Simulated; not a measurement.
**Effect of strain tensor (xx, yy, zz, yz, xz, xy) = (+1.20, +0.21, −1.58, −0.01, +1.04, −0.01) % on BN**

Base system: BN in the h-BN type structure (space group P6_3/mmc, No. 194; a = 2.500 Å, c = 6.525 Å; layered, stacked along the Cartesian z axis). Axes: x lies along a and z along c of the hexagonal cell.

Modification: strain tensor (xx, yy, zz, yz, xz, xy) = (+1.20, +0.21, −1.58, −0.01, +1.04, −0.01) %; the atoms relax in the strained cell.

Level of theory: Kohn–Sham DFT with the r2SCAN+rVV10 functional, run with PAW and 500 eV plane waves, spin-orbit coupling left out, earlier PAW set. k-mesh 15×15×5 (Γ-centred); smearing 0.05 eV (Fermi–Dirac).

```json
[
 {"quantity": "volume per atom", "base": "8.83 Å³", "changed": "8.81 Å³", "shift": "-0.02 Å³"},
 {"quantity": "shortest interatomic distance", "base": "144.3 pm", "changed": "144.9 pm", "shift": "+0.6 pm"},
 {"quantity": "energy relative to the base (free energy F)", "base": "0 meV/atom", "changed": "+4.4 meV/atom", "shift": "+4.4 meV/atom"},
 {"quantity": "pressure (mean of the normal stresses, compression positive)", "base": "0.00 GPa", "changed": "-5.00 GPa", "shift": "-5.00 GPa"},
 {"quantity": "band gap", "base": "4.74 eV", "changed": "4.64 eV", "shift": "-0.094 eV"},
 {"quantity": "gap character", "base": "–", "changed": "indirect, k = (0.267, 1/3, 0) in the run's primitive reciprocal basis → Z", "shift": "–"},
 {"quantity": "smallest direct gap", "base": "5.18 eV", "changed": "5.05 eV", "shift": "-0.13 eV"},
 {"quantity": "valley order (the lowest conduction-band minima on the path, energy above the VBM, named in the base's zone)", "base": "–", "changed": "M (1/2, 1/2, 0) 4.64 eV; M (1/2, 0, 0) 4.64 eV; M (0, 1/2, 0) 4.69 eV; L (1/2, 1/2, 1/2) 5.04 eV", "shift": "–"},
 {"quantity": "stress (xx, yy, zz, yz, xz, xy; compression positive)", "base": "–", "changed": "(-11.37, -4.27, 0.64, 0.00, -0.27, 0.07) GPa", "shift": "–"}
]
```

Whether these cells are dynamically stable was not tested. k-point labels follow each cell's own Brillouin zone.
